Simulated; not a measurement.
Structures of equal composition on the (000-1) surface of wurtzite GaN (N plane on top): 2x2 In adatom at H3; 2x2 In adatom at T4. The slabs share one bottom face, and each structure is named by its start. These are constructed structures in small cells; real faces may alloy, dewet or reconstruct in larger ones, and not all known structures of the face are among them. Slabs of about 14 Å with all that they carry, Fermi-Dirac smearing of 0.025 eV. Bottom of the slabs: H caps. Relaxed from the named starts with such symmetry as they have, on meshes of like density; energies extrapolated to zero smearing; no spin-orbit coupling, no U. Spin-polarised runs, if any, are marked in brackets, and their order is one that fits the cell; the others ran without spin. Where a second, spin-polarised start was run, the lower counts.

Host crystal: wurtzite GaN, with a band gap (PBE, scalar-relativistic without spin-orbit coupling).

The numbers are results of PBE (plane waves to 420 eV, PAW), not measurements.

Rank these by energy per 1x1 cell (lowest first), as PBE gives it.

2x2 In adatom at H3 (0.000 eV, gap 0.26 eV on the mesh), 2x2 In adatom at T4 (0.126 eV (3 In–N bonds formed), a narrow gap of 0.18 eV by band count)
